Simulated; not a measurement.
The starting structures come from a database of crystals and need not be the phases stable at ambient conditions.

By PBEsol, the system below comes out a metal.

Open channels of LiAg (Pm-3m, CsCl type, not sure to be the ambient phase, 2 atoms a cell, 15.2 Å³ an atom) against energy

All values below come from PBEsol (plane waves, PAW).

Direction: normal of (001); mesh across the current 30×30; rigid bands, no spin-orbit coupling.

| E − E_F (eV) | G/A, both spins (10¹⁵ S/m²) |
|---|---|
| -1.4 | ? |
| -1.2 | 0.60 |
| -1.0 | ? |
| -0.8 | ? |
| -0.6 | 0.64 |
| -0.4 | ? |
| -0.2 | 0.72 |
| 0.0 | 0.77 |
| 0.2 | 0.85 |
| 0.4 | 0.87 |
| 0.6 | 0.87 |
| 0.8 | 0.87 |
| 1.0 | 0.85 |
| 1.2 | 0.85 |
| 1.4 | ? |

Some entries are withheld; supply them.


- -1.4, G/A, both spins (10¹⁵ S/m²): 0.62
- -1.0, G/A, both spins (10¹⁵ S/m²): 0.59
- -0.8, G/A, both spins (10¹⁵ S/m²): 0.61
- -0.4, G/A, both spins (10¹⁵ S/m²): 0.67
- 1.4, G/A, both spins (10¹⁵ S/m²): 0.83
